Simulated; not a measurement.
A computed series for SiSe2: response to strain

Base system: SiSe2 (space group Ibam, No. 72; made of chains).

```xyz
6
Lattice="-3.3074 5.6346 2.9663 3.3074 -5.6346 2.9663 3.3074 5.6346 -2.9663" Properties=species:S:1:pos:R:3 pbc="T T T"
Se     2.0562     4.3967     0.0000
Se    -2.0562     4.3967     2.9663
Se     5.3636     1.2379     0.0000
Se     1.2513     1.2379     2.9663
Si     0.0000     0.0000     1.4831
Si     0.0000     0.0000     4.4494
```

Cartesian axes are those of the cell as printed.

Strains are applied to the cell and any free atomic positions relax; under biaxial strain the out-of-plane vector relaxes too; under stress the whole cell relaxes.

Calculations: unnamed code, PBE, PAW, cutoff 420 eV, no spin-orbit coupling.

Candidates:
(a) uniaxial strain ε_xx = −5.83 %
(b) uniaxial stress, 2 GPa tension along z
(c) tensor shear ε_yz = +1.91 %
(d) biaxial strain −3.83 %, plane normal [001], relaxed out of plane

For the base:

```
Quantity    Value
--------  -------
Band gap  2.21 eV
```

Order them by band gap, lowest first.

(d) biaxial strain −3.83 %, plane normal [001], relaxed out of plane (2.10 eV), (a) uniaxial strain ε_xx = −5.83 % (2.12 eV), (c) tensor shear ε_yz = +1.91 % (2.22 eV), (b) uniaxial stress, 2 GPa tension along z (2.26 eV)

A biaxial case was relaxed in a doubled cell and then solved in the primitive one. Beyond what the load breaks, stability against distortions was not tested. No dispersion term is included, though the crystal is made of layers, chains or molecules, so its spacings can come out too wide.
